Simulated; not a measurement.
Consider BaS in the rock salt structure (space group Fm-3m, No. 225).

```
BaS
1.0
    0.00000     3.21440     3.21440
    3.21440     0.00000     3.21440
    3.21440     3.21440     0.00000
Ba S
1 1
Direct
  0.00000   0.00000   0.00000
  0.50000   0.50000   0.50000
```

Cartesian axes are those of the cell as printed.

Computed with PBE (PAW; 420 eV plane waves; spin-orbit coupling left out).

For the base:

| Quantity | Result |
|---|---|
| Valley order | X along ⟨100⟩ 2.23 eV; Γ 3.59 eV |

Now apply this change: compressive biaxial strain of 0.83 % in the plane normal to [111], as in epitaxy on a mismatched substrate; the out-of-plane cell vector and the atoms relax.

Question: Predict the new valley order.

Answer: The valley order (the lowest conduction-band minima on the path, energy above the VBM, named in the base's zone) goes from X along ⟨100⟩ 2.23 eV; Γ 3.59 eV to X along [010] 2.21 eV; Γ 3.61 eV.

Question: Estimate the effect on the ratio −ε⊥/ε∥.

Answer: The ratio −ε⊥/ε∥ is 0.86.

The levels and masses belong to the bands next to the band gap. Whether these cells are dynamically stable was not tested.
